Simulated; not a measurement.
The reference is SnS in the GeS type structure (space group Pnma, No. 62).

```
SnS
1.0
   10.91161     0.00000     0.00000
    0.00000     3.95337     0.00000
    0.00000     0.00000     4.11206
Sn S
4 4
Direct
  0.61722   0.75000   0.59282
  0.88278   0.25000   0.09282
  0.38278   0.25000   0.40718
  0.11722   0.75000   0.90718
  0.35513   0.75000   0.97618
  0.14487   0.25000   0.47618
  0.64487   0.25000   0.02382
  0.85513   0.75000   0.52382
```

Calculations: unnamed code, PBEsol-D3(BJ), PAW, cutoff 420 eV, scalar-relativistic without spin-orbit coupling.

For the base:

The shortest interatomic distance is 2.611 Å and the density comes out as 5.65 g/cm³.

Now apply this change: the layers are restacked (one layer a cell, next layer not shifted, start Pmn2_1; a/√3 is a third of the long diagonal of a hexagonal layer's cell, and shifts in brackets are in units of the in-plane vectors) and relaxed. The layers don't survive the relaxation: the cell ends in the cubic rock salt structure (Fm-3m), and the changes asked for below are those from the GeS type to rock salt.

Starting cell:

```xyz
4
Lattice="-3.9534 0.0000 0.0000 0.0000 -4.1121 0.0000 0.0000 0.0000 5.4558" Properties=species:S:1:pos:R:3 pbc="T T T"
Sn    -0.9883    -0.3817     0.0000
S     -2.9650    -2.1540     0.3016
S     -0.9883    -0.0980     2.5959
Sn    -2.9650    -2.4377     2.8976
```

### Question
What happens to the shortest interatomic distance?

### Answer
The shortest interatomic distance goes up by 0.227 Å, from 2.611 Å to 2.838 Å.

### Question
How does this affect the density?

### Answer
The density drops by 0.171 g/cm³, from 5.65 g/cm³ to 5.47 g/cm³.

### Question
Estimate the effect on the energy relative to the base.

### Answer
The energy increases by 50 meV/atom.

Whether these cells are dynamically stable was not tested.
